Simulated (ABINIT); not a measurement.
**Short convergence ladders for Re (P6_3/mmc, 2 atoms in the cell)**

```yaml
crystal:
  lattice:
    - [1.37310, -2.37828, 0.00000]
    - [1.37310, 2.37828, 0.00000]
    - [0.00000, 0.00000, 4.43770]
  atoms:
    - { symbol: Re, position: [0.33333, 0.66667, 0.25000] }
    - { symbol: Re, position: [0.66667, 0.33333, 0.75000] }
```

Base method: PBE, norm-conserving pseudopotentials (PseudoDojo nc-sr-05 PBE standard) (plane waves; ABINIT 10.0.3).

Base settings: pseudos = [Re.upf]; ecut = 36 Ha; ixc = 11; occopt = 7; tsmear = 0.00367493 Ha; ngkpt = 6 6 4; nshiftk = 1; shiftk = 0 0 0; potentials = PseudoDojo nc-sr-05 PBE standard; nband = 21.

**Zone-centre phonons against the mesh**

In this ladder: tolvrs = default; prtwf = default; prtden = default; istwfk = *1; tolvrs1 = 1e-16; ndtset = 2; prtwf1 = 1; getwfk2 = 1; kptopt2 = 2.

Frequencies are those of the unrelaxed cell, without the LO-TO term of polar crystals.

Only quantities that move along the ladder and can be compared are tabulated.

```csv
ngkpt,highest zone-centre frequency (cm⁻¹)
4 4 2,177.0
6 6 3,154.5
9 9 5,141.2
11 11 6,143.9
```

Coarsest ngkpt that holds the highest zone-centre frequency within 5 cm⁻¹: not settled: the last two steps still differ by 2.7 cm⁻¹, over half the tolerance, so the ladder does not show it.

**The force threshold of a relaxation**

On Re (P-3m1, 2 atoms in the cell): one atom moved by 0.15 angstrom.

In this ladder: kptopt = 2; ionmov = 2; ntime = 40.

The mesh stays at the base's, so the ladder's end is converged at best in this setting alone.

Only quantities that move along the ladder and can be compared are tabulated.

```tsv
tolmxf	largest force left (eV/Å)	relaxation steps
0.00389 Ha/bohr	0.0413	4
0.000972 Ha/bohr	0.0413	4
0.000389 Ha/bohr	0.0061	5
9.72e-05 Ha/bohr	0.0000	6
```

Coarsest tolmxf that holds the largest force left within 0.02 eV/Å of the last step, with all finer ones: 0.000389 Ha/bohr; the step before is off by 0.041 eV/Å.

On the base run: the starting cell has typed, rounded lattice constants, without a prior relaxation at this level. Its lattice was rescaled by up to half a per cent. Spin polarisation is off. In the base run, with a pressure of about 13 GPa the cell is away from its equilibrium volume at this level. Without a gap this mesh is coarse (it stands for a supercell whose shortest vector is 16 Å).
